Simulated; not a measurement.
Start of a relaxation of (Al,Ge)(As,Ge) alloy cell AlAsGe2 (zinc blende start), prepared with a machine-learned potential:

```xyz
32
Lattice="-5.7620 5.7627 5.7623 5.7618 -5.7618 5.7612 5.7606 5.7604 -5.7614" Properties=species:S:1:pos:R:3 pbc="T T T"
Ge     5.7949     2.9243    -2.9152
Ge     5.8147    -0.0037     0.0040
Al     5.7798    -2.9144     2.8709
Ge     2.8513     5.7360    -2.9082
Ge    -0.0058    -0.0502     0.0034
Ge     2.8697     2.9237    -0.0276
Al     2.8879    -0.0101     2.9058
Al     5.7552     2.8674     2.8896
Al     2.8771    -2.9109     5.7404
Ge     0.0340     5.7988    -0.0199
Ge     0.0045     2.9300     2.9007
Al     2.8843     5.7543     2.8806
Al     0.0068    -0.0118     5.7616
Al     2.8661     2.8587     5.7778
Al    -2.8889     5.7778     2.8825
Ge    -2.9405     2.8849     5.7631
Ge     1.4244    -1.4605     4.3171
Ge     7.1993     1.4227     1.4489
Ge     1.4333     4.3436    -1.4413
As    -1.4577     1.4344     4.3318
As     1.4518     1.4338     1.4377
As     4.3464     4.3400     1.4722
Ge     4.3349     1.4275     4.3469
Ge    -4.3266     4.3300     4.3363
As    -1.4658     4.3409     1.4089
Ge     1.4235     7.2096     1.4461
Ge     1.4320     4.3215     4.3294
As     4.3217    -4.3152     4.3000
As     1.4348     1.4232     7.1936
Ge     4.3187     4.3284    -4.3047
As     4.3370     1.4494    -1.4570
As     4.3252    -1.4496     1.4692
```

All values below come from PBE (plane waves to 420 eV, PAW). No spin–orbit coupling. Its k-point mesh 3×3×3, Fermi–Dirac width 0.01 eV.

Held fixed: nothing of the cell; free forces relaxed under 0.03 eV/Å.

Q: What does it relax into, and how much energy is released?

A: The energy falls by 0.244 eV, and the end has space group P1.

```xyz
32
Lattice="-5.7825 5.7725 5.7892 5.7706 -5.7741 5.7788 5.7866 5.7781 -5.7908" Properties=species:S:1:pos:R:3 pbc="T T T"
Ge     5.8503     2.9799    -2.8933
Ge     5.8526    -0.0129     0.0058
Al     5.7865    -2.9333     2.8593
Ge     2.8652     5.7863    -2.9127
Ge     0.0067    -0.0582     0.0091
Ge     2.8691     2.9685    -0.0294
Al     2.8946    -0.0362     2.9115
Al     5.7465     2.8272     2.9397
Al     2.8939    -2.9326     5.7268
Ge     0.0315     5.8592    -0.0269
Ge    -0.0040     2.9718     2.9086
Al     2.8928     5.7395     2.9065
Al     0.0195    -0.0547     5.7663
Al     2.8477     2.8073     5.8156
Al    -2.8792     5.7995     2.8983
Ge    -2.9977     2.9341     5.7615
Ge     1.4782    -1.4400     4.3417
Ge     7.2344     1.5050     1.4564
Ge     1.4015     4.3630    -1.4800
As    -1.4755     1.4610     4.3498
As     1.4415     1.4522     1.4458
As     4.3425     4.3142     1.4612
Ge     4.2739     1.4303     4.3385
Ge    -4.3384     4.3720     4.2691
As    -1.4405     4.3495     1.3997
Ge     1.4721     7.2046     1.5075
Ge     1.4817     4.3057     4.3698
As     4.3674    -4.3659     4.3244
As     1.4075     1.3965     7.2465
Ge     4.2875     4.3113    -4.3118
As     4.3674     1.4728    -1.4411
As     4.3175    -1.4589     1.4024
```
